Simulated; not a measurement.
## Pt: response to strain and stress

Take Pt in the fcc (Cu type) structure (space group Fm-3m, No. 225; a = 3.972 Å; relaxed with 0.1 eV smearing) as the base. Axes: x, y, z lie along the cube axes.

Strains are applied to the cell and any free atomic positions relax; under biaxial strain the out-of-plane vector relaxes too; under stress the whole cell relaxes.

Computed with PBE/PAW, no spin-orbit coupling, earlier PAW set.

Candidates:
(a) uniaxial stress, 3 GPa compression along z
(b) strain tensor (xx, yy, zz, yz, xz, xy) = (+2.40, −0.36, −3.28, +0.41, −0.35, −1.19) %
(c) isotropic strain −2.79 %
(d) biaxial strain −2.39 %, plane normal [111], relaxed out of plane

Notes on the quantities. energy relative to the base: free energy F.

Problem. Order them by energy relative to the base, highest first.

Solution. (c) isotropic strain −2.79 % (+96 meV/atom), (d) biaxial strain −2.39 %, plane normal [111], relaxed out of plane (+20 meV/atom), (b) strain tensor (xx, yy, zz, yz, xz, xy) = (+2.40, −0.36, −3.28, +0.41, −0.35, −1.19) % (+11 meV/atom), (a) uniaxial stress, 3 GPa compression along z (+4.1 meV/atom)

Beyond what the load breaks, stability against distortions was not tested. All final runs are without spin polarisation.
